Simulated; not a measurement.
Given:

```
SiC
1.0
    2.91293     0.00000     0.00000
   -1.45646     2.52267     0.00000
    0.00000     0.00000     4.78047
Si C
2 2
Direct
  0.66667   0.33333   0.00039
  0.33333   0.66667   0.50039
  0.66667   0.33333   0.62481
  0.33333   0.66667   0.12481
```

No spin polarisation.

Method: PBE, PAW, cutoff 420 eV, no SOC. Settings: 12×12×7 k-points, 0.05 eV Fermi–Dirac smearing.

Question: What is the computed band gap?

Answer: 1.96 eV.

Question: What is the computed gap character?

Answer: Indirect, Γ → K.

Question: What is the computed width of the top valence band?

Answer: 4.37 eV.

Relaxations can't break the symmetry they start with, and stability was not tested. The cell may lie outside the range where this phase exists.
